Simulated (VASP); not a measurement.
**BAs: energy against volume**

BAs (zinc blende, F-43m, 13.332 Å³/atom and stress up to 0.01 GPa in the relaxed cell, cube axes along x, y and z) under an equal strain ε along all three axes. LDA in VASP (plane waves, PAW), 600 eV, 12×12×12 Γ-centred mesh, Gaussian smearing 0.05 eV; ions are relaxed, or left where forces stay under 0.02 eV/Å, within the symmetry of each cell.

Here V stands for volume and E for E less E0.

| volume (Å³/atom) | E less E0 (meV/atom) | pressure (GPa) |
|---|---|---|
| 12.168 | ? | ? |
| 12.548 | 23.64 | 10.10 |
| 12.741 | 13.12 | 7.32 |
| 12.936 | 5.76 | 4.72 |
| 13.133 | 1.43 | 2.28 |
| 13.332 | 0.00 | -0.01 |
| 13.533 | 1.33 | -2.15 |
| 13.736 | 5.30 | -4.15 |
| 13.941 | 11.78 | -6.02 |
| 14.148 | 20.66 | -7.76 |

The 9 complete rows are fitted with the third-order Birch-Murnaghan form, a cubic in V^(-2/3), E against V. With u = V^(-2/3) - 0.178, the rows have u = 0.007190, 0.005315, 0.003468, 0.001649, -0.000143, -0.001909, -0.003648, -0.005362, -0.007050. Least squares gives E = 0.012 + 142.05·u + 436459·u² + 122736·u³. Residuals (row less fit): -0.002, 0.005, 0.001, -0.004, -0.001, -0.001, 0.004, 0.000, -0.001; standard error 0.003 (degrees of freedom: 5). Its minimum lies at u = -0.000163, so V0 = (0.177837)^(-3/2) = 13.33. There d²E/du² = 872800 and d³E/du³ = 736400, so B0 = (4/9) × 13.33^(-7/3) × 872800 × 0.160218 = 147 GPa (the last factor turns the table's units into GPa).

**Question.** Predict the withheld E at V = 12.168 from the fit, and compare with the calculation.

**Answer.** u = 0.011026, so E = 0.012 + 142.05 × 0.011026 + 436459 × 0.011026² + 122736 × 0.011026³ = 54.804 meV/atom. The calculation gives 54.79 meV/atom, 0.014 meV/atom below the prediction (0.0 % of the range of E in the table). The row lies outside the fitted rows, so this is an extrapolation. The scatter of the fitted rows lies at the last printed digit.

Other structures, which can take over under pressure, weren't tried. The same form fitted to the pressure column gives B0' = 4.1. Rows are the converged runs of the series near zero and its far end; series whose fitted rows scatter by over a few per cent of the range, as at a crossing or softening among them, aren't shown in this form.
